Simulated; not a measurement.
Start of a relaxation of Si0.625Ge0.375 (zinc blende type, (001) cell of 16 atoms) strained to Si (held in plane at the lattice of Si; the alloy is one fixed pattern in a 16-atom cell, repeated, and so ordered):

```xyz
16
Lattice="7.7381 0.0000 0.0000 0.0000 7.7381 0.0000 0.0000 0.0000 5.6521" Properties=species:S:1:pos:R:3 pbc="T T T"
Si     0.0000     0.0000     0.0000
Si     0.0000     3.8690     0.0000
Si     3.8690     0.0000     0.0000
Ge     3.8690     3.8690     0.0000
Si     1.9345     0.0000     1.4130
Ge     1.9345     3.8690     1.4130
Si     5.8036     0.0000     1.4130
Si     5.8036     3.8690     1.4130
Si     1.9345     1.9345     2.8261
Ge     1.9345     5.8036     2.8261
Ge     5.8036     1.9345     2.8261
Si     5.8036     5.8036     2.8261
Ge     0.0000     1.9345     4.2391
Si     0.0000     5.8036     4.2391
Ge     3.8690     1.9345     4.2391
Si     3.8690     5.8036     4.2391
```

Method: PBE (plane waves to 420 eV, PAW). Spin–orbit coupling is left out. Its k-point mesh 4×4×6, Fermi–Dirac width 0.01 eV.

Held fixed: cell quantities a, b, angles; free forces relaxed under 0.015 eV/Å.

What does it relax into, and how much energy is released?

The energy falls by 0.163 eV, and the end has space group P1.

```xyz
16
Lattice="7.7381 0.0000 0.0000 0.0000 7.7381 0.0000 0.0000 0.0000 5.6339" Properties=species:S:1:pos:R:3 pbc="T T T"
Si    -0.0050    -0.0337     0.0239
Si    -0.0289     3.9032    -0.0062
Si     3.8740    -0.0341     0.0231
Ge     3.8990     3.9034    -0.0077
Si     1.9296     0.0027     1.3855
Ge     1.9047     3.8627     1.4162
Si     5.8084    -0.0426     1.3849
Si     5.8323     3.9128     1.4151
Si     1.9237     1.8955     2.7930
Ge     1.9255     5.8425     2.8572
Ge     5.8140     1.9219     2.7586
Si     5.8134     5.8188     2.8242
Ge     0.0145     1.9210     4.2506
Si    -0.0328     5.8179     4.2496
Ge     3.8538     1.8948     4.2169
Si     3.9021     5.8418     4.2184
```
